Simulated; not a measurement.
The first run of each system starts from parallel moments on all its atoms from V to Ni; any other order comes from its own run or couplings.

# Mn$_{3}$Pt: ordering temperature by several functionals

Data:

```cif
data_Mn3Pt
_chemical_formula_sum 'Mn3 Pt1'
_space_group_name_H-M_alt 'Pm-3m'
_space_group_IT_number 221
_space_group_name_Hall '-P 4 2 3'
_cell_length_a 3.88922
_cell_length_b 3.88922
_cell_length_c 3.88922
_cell_angle_alpha 90.000
_cell_angle_beta 90.000
_cell_angle_gamma 90.000
loop_
_atom_site_label
_atom_site_type_symbol
_atom_site_symmetry_multiplicity
_atom_site_Wyckoff_symbol
_atom_site_fract_x
_atom_site_fract_y
_atom_site_fract_z
_atom_site_occupancy
Mn1 Mn 3 c 0.00000 0.50000 0.50000 1
Pt1 Pt 1 a 0.00000 0.00000 0.00000 1
```

All levels run on one cell, taken as given; the pressures of the states tabled below differ: LDA -22, PBE -6, PBEsol -14 GPa.

All runs by the program (plane waves, PAW, no spin-orbit coupling). Each level starts from the same collinear signs and may move once to an order that its couplings favour. T is the Tyablikov value of a classical Heisenberg model on couplings at constrained moments; it is listed only where the order reached is stable and of the measured type (ferro-, ferri- or compensated antiferromagnetic; the pattern itself was not checked), and not for crystals whose measured order is non-collinear or of long period.

| level | largest site moment (μB, in a sphere of 0.41 times the shortest bond) | state reached | T (K) |
|---|---|---|---|
| LDA | 3.28 | antiferromagnetic (compensated), doubled cell, metal | not comparable |
| PBE | 3.48 | antiferromagnetic (compensated), doubled cell, metal | not comparable |
| PBEsol | 3.45 | antiferromagnetic (compensated), doubled cell, metal | not comparable |

**Question.** What is the measured Néel temperature, and why is no computed value set against it?

**Answer.** Measured: 475 K (measured; Eduardo Mendive-Tapia, Julie B. Staunton, Physical review. B./Physical review. B (2019), arXiv:1812.08653). The measured order at low temperature is non-collinear (triangular), which these collinear runs cannot hold; it gives way to a collinear phase below the Néel temperature. At all three levels the tabled state is not the lowest: its own couplings make it unstable against rotating the moments, so no ordering temperature is computed from it.

The program is a code for electronic structure.
